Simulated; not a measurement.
Base system: InP in the zinc blende structure (space group F-43m, No. 216; a = 5.9595 Å). Axes: x, y, z lie along the cube axes.

Method: Kohn–Sham DFT with the PBE functional, run with PAW and 420 eV plane waves, without spin-orbit coupling.

Strains are applied to the cell and any free atomic positions relax.

One change was made to it. Results:

| quantity | base | after |
|---|---|---|
| band gap | 0.44 eV | 0.39 eV |
| gap character | direct at Γ | direct at Γ |
| shortest interatomic distance | 2.581 Å | 2.575 Å |
| pressure (mean of the normal stresses, compression positive) | 0.00 GPa | 0.00 GPa |

### Question
Name the change that was made.
A) tensor shear ε_xy = +1.71 %
B) tensor shear ε_xy = +1.43 %
C) tensor shear ε_xy = +0.86 %
D) tensor shear ε_xy = +2.00 %

### Answer
C, tensor shear ε_xy = +0.86 %. For comparison, the band gap in the other runs: tensor shear ε_xy = +2.00 % gives 0.30 eV; tensor shear ε_xy = +1.71 % gives 0.33 eV; tensor shear ε_xy = +1.43 % gives 0.35 eV.

Stability against distortions was not tested. Labels are those of the standard path for the cell's own space group.
